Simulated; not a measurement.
# Ta: energy against strain

Ta (bcc, Im-3m, 18.305 Å³/atom at rest, cube axes along x, y and z) under a strain ε along a cube axis (axis z), the other axes held. PBE in a plane-wave DFT program (PAW, default set), 420 eV, 28×28×28 Γ-centred mesh, Fermi-Dirac smearing 0.10 eV; ions are relaxed within the symmetry of each cell.

Here s stands for strain and y for E less E0.

| strain (%) | E less E0 (meV/atom) |
|---|---|
| -3.00 | ? |
| -1.50 | 3.13 |
| -1.00 | 1.30 |
| -0.50 | 0.26 |
| 0.00 | 0.00 |
| 0.50 | 0.49 |
| 1.00 | 1.70 |
| 1.50 | 3.61 |

The 7 complete rows are fitted with a parabola, y against s. Least squares gives y = 0.001 + 0.1764·s + 1.4976·s². Residuals (row less fit): 0.024, -0.022, -0.027, -0.001, 0.026, 0.025, -0.025; standard error 0.031 (degrees of freedom: 4). Twice the quadratic coefficient over the volume, 2 × 1.4976 meV × 10⁴ × 0.1602 / 18.305 Å³, is the elastic constant C11 = 262 ± 2 GPa.

Task: What does the fit predict for y at s = -3.00, and how far is the calculated value from it?

Result: y = 0.001 + 0.1764 × (-3.0) + 1.4976 × (-3.0)² = 12.950 meV/atom. The calculation gives 13.64 meV/atom, 0.690 meV/atom above the prediction (5.1 % of the range of y in the table). The row lies outside the fitted rows, so this is an extrapolation. From the scatter of the fitted rows alone, a prediction at this place has a standard error of 0.117 meV/atom, so the miss is 5.9 times that.

One order more, fitted to all 13 runs of the series, follows each within 0.01, so the miss is the next term of a smooth law. In a metal these values are sensitive to mesh and smearing; energies are taken to zero smearing, stresses follow the free energy. Rows are the converged runs of the series near zero and its far end; series whose fitted rows scatter by over a few per cent of the range, as at a crossing or softening among them, aren't shown in this form. Most that stay on the fit to the last digits aren't either.
